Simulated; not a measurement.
The parent structure is Rh in the fcc (Cu type) structure (space group Fm-3m, No. 225; a = 3.832 Å; relaxed with 0.1 eV smearing). Axes: x, y, z lie along the cube axes.

Method: Kohn–Sham DFT with the PBE functional, run with PAW and 420 eV plane waves, no SOC.

Strains are applied to the cell and any free atomic positions relax.

One change was made to it. Results:

The energy rises by 2.4 meV/atom; the shortest interatomic distance decreases by 0.0233 Å, from 2.710 Å to 2.686 Å.

Q: Name the change that was made.
A. tensor shear ε_xy = +0.86 %
B. tensor shear ε_xy = +0.29 %
C. tensor shear ε_xy = +2.00 %
D. tensor shear ε_xy = +0.57 %
E. tensor shear ε_xy = +1.14 %

A: A, tensor shear ε_xy = +0.86 %. For comparison, the energy relative to the base in the other runs: tensor shear ε_xy = +0.57 % gives +1.0 meV/atom; tensor shear ε_xy = +2.00 % gives +13 meV/atom; tensor shear ε_xy = +0.29 % gives +0.3 meV/atom; tensor shear ε_xy = +1.14 % gives +4.1 meV/atom.

Stability against distortions was not tested. All final runs are without spin polarisation.
